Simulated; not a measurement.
Abridged output:

```
Relaxation: its limit of steps is 50 (relax.max_steps)
Pseudopotential: Ti, paw, valence charge 12
Pseudopotential: B, paw, valence charge 3
Crystal: 3 atoms, lattice volume = 26.314 Å³
Basis set: ecut = 420 eV, 511 PW (Γ), exchange–correlation on 48×48×48 points (8 copies of the dense FFT grid, shifted against one another)
Bands: 13, of which v1, the nominal top of the filled ones, is band 9 counted from 1 (8 counted from 0)
Symmetry: 8 space group operations
k-points: 1330 of 8712
Functional: x = pbe(κ = 0.804, μ = 0.2195149727645171), c = pbe(β = 0.06672455060314922)
SCF iter   1: F=—  HF=-2814.669547 eV  |F-HF|=—  |Δ(HF+E_count)|=         —  Δρ=3.01e-3  dr2=1.88e-3  ethr=1.77e-3  ⟨swp⟩=4.3  Hψ=84373  notcnv=0
SCF iter   2: F=—  HF=-2814.668965 eV  |F-HF|=—  |Δ(HF+E_count)|=   5.82e-4  Δρ=1.65e-3  dr2=6.10e-4  ethr=1.05e-5  ⟨swp⟩=1.3  Hψ=29294  notcnv=0
SCF 1 converged in 6 iterations: F = -2814.668850 eV  dr2 = 5.78e-11
relax step   1: F+E_penalty+E_count = -2814.66884979 eV  Δ(F+E_penalty+E_count) = +0.000e0 eV  max|allowed force component| = 5.806e-2 eV/Å  Δτ_max = 0.0000 Å  (6 SCF iters, accepted)
Crystal: 3 atoms, lattice volume = 26.314 Å³
SCF iter   1: F=—  HF=-2814.668934 eV  |F-HF|=—  |Δ(HF+E_count)|=         —  Δρ=2.00e-4  dr2=1.13e-5  ethr=6.16e-8  ⟨swp⟩=1.0  Hψ=66532  notcnv=0
SCF iter   2: F=—  HF=-2814.668926 eV  |F-HF|=—  |Δ(HF+E_count)|=   8.84e-6  Δρ=5.81e-5  dr2=6.76e-7  ethr=6.16e-8  ⟨swp⟩=2.0  Hψ=21670  notcnv=0
SCF 2 converged in 6 iterations: F = -2814.668922 eV  dr2 = 4.02e-14
relax step   2: F+E_penalty+E_count = -2814.66892244 eV  Δ(F+E_penalty+E_count) = -7.266e-5 eV  max|allowed force component| = 3.489e-2 eV/Å  Δτ_max = 0.0008 Å  (6 SCF iters, accepted)
Crystal: 3 atoms, lattice volume = 26.314 Å³
SCF iter   1: F=—  HF=-2814.668981 eV  |F-HF|=—  |Δ(HF+E_count)|=         —  Δρ=3.01e-4  dr2=2.55e-5  ethr=1.42e-6  ⟨swp⟩=2.0  Hψ=43520  notcnv=0
SCF iter   2: F=—  HF=-2814.668964 eV  |F-HF|=—  |Δ(HF+E_count)|=   1.70e-5  Δρ=8.73e-5  dr2=1.52e-6  ethr=1.42e-7  ⟨swp⟩=1.7  Hψ=29711  notcnv=0
SCF 3 converged in 6 iterations: F = -2814.668964 eV  dr2 = 3.02e-14
relax step   3: F+E_penalty+E_count = -2814.66896371 eV  Δ(F+E_penalty+E_count) = -4.127e-5 eV  max|allowed force component| = 1.800e-4 eV/Å  Δτ_max = 0.0012 Å  (6 SCF iters, accepted)
SCF converged after 6 iterations
Free energy (F): -2814.668964 eV
Internal energy: -2814.655888 eV  (E = F + TS)
E sigma→0 (E₀):  -2814.662426 eV
Entropy (-TS):   -0.013076 eV (-4.359 meV/atom)
Fermi energy:    14.774220 eV
--- Forces (eV/Å), atoms counted from 1 ---
  atom   1  Ti     0.00000000     0.00000000     0.00000000
  atom   2  B      0.00000000     0.00017995     0.00000000
  atom   3  B      0.00000000    -0.00017995     0.00000000
--- Stress (GPa, compression-positive) ---
      -15.141251       0.000000       0.000000
        0.000000      -1.485490       0.000000
        0.000000       0.000000      -2.299451
  P = ⅓ Tr σ = -6.3087 GPa (-63.087 kbar)
--- Relaxed structure (3 steps of the walk, 3 accepted, 0 SCFs on fresh bases) ---
  atoms:
    - { symbol: Ti, position: [-6.454486102220896e-37, 0.0, 0.0] }
    - { symbol: B, position: [0.6670398173882074, 0.3340796347764148, 0.5] }
    - { symbol: B, position: [0.33296018261179255, 0.6659203652235852, 0.5] }
```

Task: What was computed, and what are the main results?

Result: TiB2, 3 atoms in the cell, with DFT with PBE, PAW potentials and a 420 eV plane-wave cutoff, no SOC. The last SCF converged to F = -2814.668964 eV, or -938.2230 eV per atom, at a pressure of -6.31 GPa. The total energy compares only with runs of the same code, potentials and settings.

The cells carry an imposed strain or load. Whether these cells are dynamically stable was not tested. The final runs are not spin-polarised. The cell was made from TiB2 (space group P6/mmm, No. 191) by this change: uniaxial strain ε_xx = +2.50 %.

Keys are those of the program.
